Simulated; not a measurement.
The reference is MoSe$_{2}$ in the 2H-MoS2 type structure (space group P6_3/mmc, No. 194; a = 3.2278 Å, c = 12.3469 Å; layered, stacked along the Cartesian z axis). Axes: x lies along a and z along c of the hexagonal cell.

One thing is altered: the cell is stretched by 4.87 % along z with no lateral relaxation, atoms relaxed at fixed cell.

Levels (PAW): PBEsol-D3(BJ) (420 eV, scalar-relativistic without spin-orbit coupling); r2SCAN (500 eV, without spin-orbit coupling).

The geometry is relaxed with PBEsol-D3(BJ).

- PBEsol-D3(BJ) band gap: 0.83 eV
- PBEsol-D3(BJ) width of the top valence band: 1.27 eV
- PBEsol-D3(BJ) smallest direct gap: 1.61 eV

Task: How does going to r2SCAN change the band gap, width of the top valence band and smallest direct gap?

Result: The band gap increases by 0.16 eV (0.83 eV → 0.99 eV); the width of the top valence band increases by 0.078 eV to 1.34 eV; the smallest direct gap goes up by 0.11 eV, from 1.61 eV to 1.72 eV.

Single points use the geometry relaxed with PBEsol-D3(BJ). The cells carry an imposed strain or load. Whether these cells are dynamically stable was not tested.
